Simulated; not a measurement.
# La2O3: element substitutions

The reference is La2O3 (space group P-3m1, No. 164).

```
CELL_PARAMETERS angstrom
      3.90646     0.00000     0.00000
     -1.95323     3.38309     0.00000
      0.00000     0.00000     6.03942
ATOMIC_POSITIONS crystal
  La 0.33333 0.66667 0.24534
  La 0.66667 0.33333 0.75466
  O  0.00000 0.00000 0.00000
  O  0.33333 0.66667 0.64608
  O  0.66667 0.33333 0.35392
```

Each row replaces one element on all its sites; cell and atoms are relaxed.

Levels (PAW, earlier PAW set): PBEsol (420 eV, no SOC); r2SCAN (500 eV, spin-orbit coupling left out); HSE06 (420 eV, no spin-orbit coupling); PBEsol+SOC (600 eV, noncollinear with spin-orbit coupling).

Band gaps by level, all at the geometries relaxed with PBEsol:

```csv
case,PBEsol,r2SCAN,HSE06,PBEsol+SOC
base,3.77 eV,4.23 eV,5.30 eV,3.76 eV
O → Se,1.68 eV,2.11 eV,[?],[?]
O → S,2.11 eV,[?],[?],2.10 eV
O → N,zero,zero,–,–
```

### Question
What belongs in the blanks?

### Answer

- O → Se, HSE06: 2.42 eV
- O → Se, PBEsol+SOC: 1.63 eV
- O → S, r2SCAN: 2.57 eV
- O → S, HSE06: 3.01 eV

Other magnetic orders, which the real material may have, were not ruled out. Single points use the geometry relaxed with PBEsol. HSE06 gaps are upper bounds (no full band path). The spin-orbit shifts are approximate. Stability against distortions was not tested. As relaxed here, La2Se3, La2S3 and La2N3 are hypothetical phases, not in the database extracts checked.
